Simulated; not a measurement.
A run: Mn3Sn with a change (7 GPa); PBEsol/PAW, spin-orbit coupling left out.

Input:

Input:
```yaml
crystal:
  lattice:
    - [5.3349737793, 0, 0]
    - [-2.6674868896, 4.6202228214, 0]
    - [0, 0, 4.2241608127]
  atoms:
    - { symbol: Mn, position: [0.84869324, 0.6973864799, 0.25], spin: 1.8 }
    - { symbol: Mn, position: [0.15130676, 0.84869324, 0.75], spin: 1.8 }
    - { symbol: Mn, position: [0.3026135201, 0.15130676, 0.25], spin: 1.8 }
    - { symbol: Mn, position: [0.15130676, 0.3026135201, 0.75], spin: 1.8 }
    - { symbol: Mn, position: [0.84869324, 0.15130676, 0.25], spin: 1.8 }
    - { symbol: Mn, position: [0.6973864799, 0.84869324, 0.75], spin: 1.8 }
    - { symbol: Sn, position: [0.3333333333, 0.6666666667, 0.25], spin: 0 }
    - { symbol: Sn, position: [0.6666666667, 0.3333333333, 0.75], spin: 0 }
basis: { ecutwfc: 420, ecutrho_ratio: 4, xc_grid: 2, fft_grid_basis: typed }
kpoints: { mp_grid: { grid: [10, 10, 11] } }
hamiltonian:
  xc: pbesol
  dispersion: none
  pseudopotentials: { kind: paw }
magnetization: { spin_polarized: true }
scf: { occupations: { method: fermi_dirac, width: 0.05 } }
relax: { f_tol: 0.01, max_steps: 60, cell: { stress_tol: 0.02, p_target: 7.0 } }
output: { forces: true, stress: true }
checkpoint: { write: state.ck, write_every: 1000 }
```

Output (explanatory and most iteration lines left out):

```
Relaxation: its limit of steps is 60 (relax.max_steps)
Pseudopotential: Mn, paw, valence charge 15
Pseudopotential: Sn, paw, valence charge 14
Crystal: 8 atoms, lattice volume = 104.120 Å³
Basis set: ecut = 420 eV, 2013 PW (Γ), exchange–correlation on 72×72×60 points (8 copies of the dense FFT grid, shifted against one another)
Bands: 78, of which v1, the nominal top of the filled ones, is band 59 counted from 1 (58 counted from 0)
Symmetry: 24 space group operations
Space group: P63/mmc (ITA 194), of the structure as read, at distance tolerance 4.7e-5 Å
k-points: 84 of 1100
Functional: x = pbesol(κ = 0.804, μ = 0.12345679012345678), c = pbesol(β = 0.046)
SCF iter   1: F=—  HF=-35109.254543 eV  |F-HF|=—  |Δ(HF+E_count)|=         —  Δρ=5.37e-2 (↑5.37e-2 ↓5.04e-2)  dr2=8.86e0  dr2_m=4.74e-1  M=9.593 μB ∫|m|=9.828 μB  β_m=0.30  ethr=3.10e-3  ⟨swp⟩=5.7  Hψ=42848  notcnv=0  defer=48
spin=Collinear: Kerker preconditioning applied to the charge; magnetization (m = ρ↑ − ρ↓) channel mixes plain (no charge-response kernel on spin).
SCF iter   2: F=—  HF=-35106.909699 eV  |F-HF|=—  |Δ(HF+E_count)|=    2.34e0  Δρ=2.91e-2 (↑2.22e-2 ↓2.91e-2)  dr2=3.77e0  dr2_m=2.64e-1  M=9.838 μB ∫|m|=10.117 μB  β_m=0.40  ethr=3.10e-3  ⟨swp⟩=2.3  Hψ=20316  notcnv=0  defer=1150
SCF 1 converged in 12 iterations: F = -35111.051602 eV  dr2 = 1.52e-9
relax step   1: F+E_penalty+E_count = -35111.05160202 eV  Δ(F+E_penalty+E_count) = +0.000e0 eV  max|allowed force component| = 1.545e-4 eV/Å  Δτ_max = 0.0000 Å  P = +3.001 GPa  Ω = 104.120 Å³  (12 SCF iters, dr2 threshold 1.00e-7 eV, accepted)
[... steps on the carried basis left out ...]
relax step   6: F+E_penalty+E_count = -35110.98488806 eV  Δ(F+E_penalty+E_count) = +1.083e-3 eV  max|allowed force component| = 3.876e-4 eV/Å  Δτ_max = 0.0000 Å  P = +7.003 GPa  Ω = 101.969 Å³  stress off target by 8.81e-3 GPa  SCF on the basis re-selected at this cell (its energy is not comparable with the rows above)  (9 SCF iters)
SCF converged after 9 iterations
Magnetization: 9.3893 μB (63.6947 up, 54.3053 down)
Absolute magnetization: 9.7968 μB (∫|ρ↑−ρ↓|, with the PAW one-centre terms)
Free energy (F): -35110.984888 eV
Internal energy: -35110.914005 eV  (E = F + TS)
E sigma→0 (E₀):  -35110.949447 eV
Entropy (-TS):   -0.070883 eV (-8.860 meV/atom)
Fermi energy:    18.874319 eV
--- Forces (eV/Å), atoms counted from 1 ---
  atom   1  Mn     0.00000000     0.00038759     0.00000000
  atom   2  Mn    -0.00033566     0.00019379     0.00000000
  atom   3  Mn    -0.00033566    -0.00019379     0.00000000
  atom   4  Mn    -0.00000000    -0.00038759     0.00000000
  atom   5  Mn     0.00033566    -0.00019379     0.00000000
  atom   6  Mn     0.00033566     0.00019379     0.00000000
  atom   7  Sn    -0.00000000    -0.00000000     0.00000000
  atom   8  Sn     0.00000000     0.00000000     0.00000000
--- Stress (GPa, compression-positive) ---
        6.999357       0.000000       0.000000
        0.000000       6.999357       0.000000
        0.000000       0.000000       7.008808
  P = ⅓ Tr σ = 7.0025 GPa (70.025 kbar)
--- Relaxed structure (5 steps of the walk, 5 accepted, 1 SCFs on fresh bases) ---
  cell:  # Å, volume = 101.9686 Å³
    - [5.296657426778579, -2.8660153459267487e-11, 0.0]
    - [-2.6483287133644695, 4.587039886748095, 0.0]
    - [0.0, 0.0, 4.196934750730848]
  atoms:
    - { symbol: Mn, position: [0.8482026717056681, 0.6964053434113363, 0.24999999999999997] }
    - { symbol: Mn, position: [0.1517973282943319, 0.8482026717056681, 0.75] }
    - { symbol: Mn, position: [0.3035946565886637, 0.15179732829433187, 0.24999999999999997] }
    - { symbol: Mn, position: [0.1517973282943318, 0.30359465658866364, 0.75] }
    - { symbol: Mn, position: [0.8482026717056682, 0.15179732829433187, 0.24999999999999997] }
    - { symbol: Mn, position: [0.6964053434113363, 0.8482026717056682, 0.75] }
    - { symbol: Sn, position: [0.3333333333333333, 0.6666666666666667, 0.24999999999999997] }
    - { symbol: Sn, position: [0.6666666666666667, 0.3333333333333333, 0.75] }
```

The run is collinear and ferromagnetic, with all Mn moments parallel, whereas real Mn3Sn is a noncollinear antiferromagnet with Mn moments at 120° to one another. The cell, energy and moments here belong to the ferromagnetic state; lower states were not searched for. No symmetry-breaking start was tried, so stability is untested.
